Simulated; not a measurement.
# How the smallest direct gap on the k points sampled of MoS₂ (P-6m2, No. 187, 9 atoms in the cell; start mp-1025874; a measured phase of this formula has another space group) moves with the method

No measured value is used here. The LDA row is for another geometry: its relaxed cell holds stacks of three layers parted by a wide empty gap (c = 27.6 Å), while in the other rows all layers are closely stacked (c = 18.7 to 19.2 Å). Its difference from them is thus not the functional's alone.

| level (code) | value (eV) | cell (Å³/atom) |
|---|---|---|
| LDA | 1.79 | 25.92 |
| PBEsol+SOC | [?] | 17.88 |
| r²SCAN+SOC | 1.78 | 17.88 |
| r²SCAN+rVV10 | 1.76 | 18.63 |

What belongs in the gaps?


- PBEsol+SOC, value (eV): 1.67

At these levels the smallest gap is indirect and lower: LDA 0.95, PBEsol+SOC 0.82, r²SCAN+SOC 0.97, r²SCAN+rVV10 1.11 eV. Computed values are for a static lattice. Spin–orbit coupling is included only where a level's name says +SOC; with heavier elements it mostly lowers gaps and can invert bands. The crystal itself was run without spin with LDA, r²SCAN+rVV10; a magnetic state was not tried in these runs. Values are at the level's own relaxed cell; PBEsol+SOC at the PBE-D3(BJ) cell; r²SCAN+SOC at the PBE-D3(BJ) cell. Cutoffs differ between the levels. The program's density-functional and Hartree–Fock values are scalar-relativistic unless marked +SOC, with PAW data made under PBE.

A start named mp-… is a Materials Project structure, which need not be a measured phase.
